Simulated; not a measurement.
Consider C in the diamond structure (space group Fd-3m, No. 227; a = 3.572 Å). Axes: x, y, z lie along the cube axes.

(Cell as relaxed with PBE.)

Levels (PAW): PBE (420 eV, no spin-orbit coupling); PBEsol (420 eV, scalar-relativistic without spin-orbit coupling).

Each level relaxes its own structure.

```
base                     PBE   PBEsol
-------------------  -------  -------
volume per atom      5.69 Å³  5.61 Å³
lattice parameter a  3.572 Å  3.554 Å
band gap             4.13 eV  4.03 eV
```

One thing is altered: strain tensor (xx, yy, zz, yz, xz, xy) = (+1.30, −0.58, +1.39, −0.64, −0.64, +0.30) %; the atoms relax in the strained cell.

```csv
quantity,PBE,PBEsol
smallest direct gap,5.00 eV,(withheld)
"stress (xx, yy, zz, yz, xz, xy; compression positive)","(-13.80, 2.81, -14.56, 6.80, 6.46, -3.08) GPa",(withheld)
band gap,3.59 eV,(withheld)
```

Task: What does PBEsol give?

Result: 
- smallest direct gap, PBEsol: 4.99 eV
- stress (xx, yy, zz, yz, xz, xy; compression positive), PBEsol: (-14.18, 2.51, -14.94, 7.00, 6.66, -3.18) GPa
- band gap, PBEsol: 3.48 eV

PBE's smallest direct gap lies 0.01 eV above PBEsol's; PBE's band gap lies 0.104 eV above PBEsol's. Neither level is exact; PBEsol is the comparison here, not a measurement.

Stability against distortions was not tested.
